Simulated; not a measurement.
(SrSe)6/(KCl)6 rock salt (001) superlattice on SrSe, space group P4/nmm.

```xyz
24
Lattice="4.4504 0.0000 0.0000 0.0000 4.4504 0.0000 0.0000 0.0000 38.1665" Properties=species:S:1:pos:R:3 pbc="T T T"
Sr     0.0000     0.0000     0.0128
Se     2.2252     2.2252     0.0133
Sr     2.2252     2.2252     3.1440
Se     0.0000     0.0000     3.1422
Sr     0.0000     0.0000     6.2928
Se     2.2252     2.2252     6.2931
Sr     2.2252     2.2252     9.4401
Se     0.0000     0.0000     9.4398
Sr     0.0000     0.0000    12.5889
Se     2.2252     2.2252    12.5907
Sr     2.2252     2.2252    15.7201
Se     0.0000     0.0000    15.7196
K      0.0000     0.0000    18.9536
Cl     2.2252     2.2252    18.8736
K      2.2252     2.2252    22.1247
Cl     0.0000     0.0000    22.1505
K      0.0000     0.0000    25.3502
Cl     2.2252     2.2252    25.3403
K      2.2252     2.2252    28.5492
Cl     0.0000     0.0000    28.5591
K      0.0000     0.0000    31.7747
Cl     2.2252     2.2252    31.7489
K      2.2252     2.2252    34.9458
Cl     0.0000     0.0000    35.0258
```

Level of theory: PBE (plane waves to 420 eV, PAW). Scalar-relativistic, without spin–orbit coupling; PBE gaps are too small against experiment. Its k-point mesh 6×6×1, Fermi–Dirac width 0.01 eV.

**Question.** List the levels next to the gap at Γ of this cell's own (folded) zone, from the top of the valence band (the table ends after a fixed count of bands, which can cut a degenerate set).

**Answer.** 
```
band  E − E_v (eV)
----  ------------
v4          -0.099
v3          -0.099
v2           0.000
v1           0.000
c1           2.338
c2           2.494
c3           2.586
c4           2.751
```
